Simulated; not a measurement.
The reference is ZnS in the zinc blende structure (space group F-43m, No. 216; a = 5.443 Å). Axes: x, y, z lie along the cube axes.

Calculations: PBE (PAW, without spin-orbit coupling), earlier PAW set.

For the base:

```
Quantity                                     Value
-----------------------------  -------------------
Valence-band top at Γ          0.00, 0.00, 0.00 eV
Shortest interatomic distance           4.454 bohr
```

Perturbation: compressive biaxial strain of 2.89 % in the plane normal to [110], as in epitaxy on a mismatched substrate; the out-of-plane cell vector and the atoms relax.

### Question
Estimate the effect on the valence-band top at Γ.

### Answer
The valence-band top at Γ (three highest levels, from the VBM) changes from 0.00, 0.00, 0.00 eV to 0.00, -0.07, -0.27 eV.

### Question
What does the calculation give for the in-plane stress after the change?

### Answer
The mean in-plane stress (compression positive) amounts to +4.0 GPa.

### Question
Estimate the effect on the shortest interatomic distance.

### Answer
The shortest interatomic distance drops by 0.0707 bohr (4.454 bohr → 4.384 bohr).

### Question
How does this affect the ratio −ε⊥/ε∥?

### Answer
The ratio −ε⊥/ε∥ amounts to 0.78.

The levels and masses belong to the bands next to the band gap. No phonon test of stability was made.
